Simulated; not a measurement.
The reference is SnTe in the rock salt structure (space group Fm-3m, No. 225; a = 6.409 Å).

Levels (PAW, earlier PAW set): PBE (420 eV, no spin-orbit coupling); r2SCAN (500 eV, no SOC); HSE06 (420 eV, without spin-orbit coupling); PBE+SOC (420 eV, noncollinear with spin-orbit coupling); HSE06+SOC (420 eV, with spin-orbit coupling).

One geometry, relaxed with PBE, under each level:

```tsv
level	band gap	lowest conduction level above the VBM at special points	electron mass	pressure
PBE	0.05 eV	L 0.05 eV; W 0.86 eV; X 2.39 eV; U 2.92 eV	–	0.01 GPa
r2SCAN	0.19 eV	L 0.19 eV; W 0.88 eV; X 2.56 eV; U 2.98 eV	0.085 mₑ along k, 0.13 mₑ across (at L)	-0.76 GPa
HSE06	0.30 eV	L 0.30 eV; W 1.14 eV; X 2.65 eV; Γ 3.79 eV	–	–
PBE+SOC	0.11 eV	L 0.11 eV; W 0.91 eV; X 2.46 eV; U 2.76 eV	0.14 mₑ along k, 1.3 mₑ across (at L)	0.02 GPa
HSE06+SOC	0.10 eV	L 0.10 eV; W 1.08 eV; X 2.61 eV; Γ 3.14 eV	–	–
```

Single points use the geometry relaxed with PBE. Their cutoffs differ, which shifts pressures a little. HSE06 gaps come from a 6×6×6 k-mesh without a full band path (the other levels use 13×13×13), so they are less certain. The spin-orbit shifts are approximate. Spin-orbit coupling, missing from the scalar runs, can matter with Te. Effective masses come from finite differences of ±0.01 Å⁻¹. Along k means along the line from Γ to the band edge. Whether these cells are dynamically stable was not tested. The small gap of SnTe can change with the level of theory, and so can the order of the two band edges at L, which can be inverted. The gaps are given without a sign and the order was not determined, so similar gaps need not mean the same band order.
